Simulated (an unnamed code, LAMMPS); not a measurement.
Si well of 8 atomic layers along [001] in random Si0.7Ge0.3, interfaces graded over 8 layers

Cell 16.67 × 16.67 × 44.16 Å, Si445Ge131, 576 atoms. Prepared with Tersoff's 1989 multicomponent potential (SiCGe.tersoff) (LAMMPS): minimisation. 

That structure was relaxed on with PBE, support functions at accuracy medium on the grid of 370 eV run with the unnamed code. Basis: localised support functions (accuracy medium) on a full density matrix. k-points: zone centre alone; occupations: Fermi-Dirac, 0.010 eV; spin polarisation not allowed. Spin-orbit coupling is left out.

Problem. What does DFT change in the classical structure?

Solution. Only the atoms were relaxed, in the same fixed cell as the classical minimum, so a change of lattice constants can't show. The energy falls by 0.3 meV an atom over 3 steps; atoms move by 0.012 Å root mean square, 0.03 Å at most.
```json
[
 {"quantity": "4-fold atoms (%)", "classical minimum": "100.0", "after DFT steps": "100.0"},
 {"quantity": "spread of bond angles (°)", "classical minimum": "0.9", "after DFT steps": "1.1"}
]
```
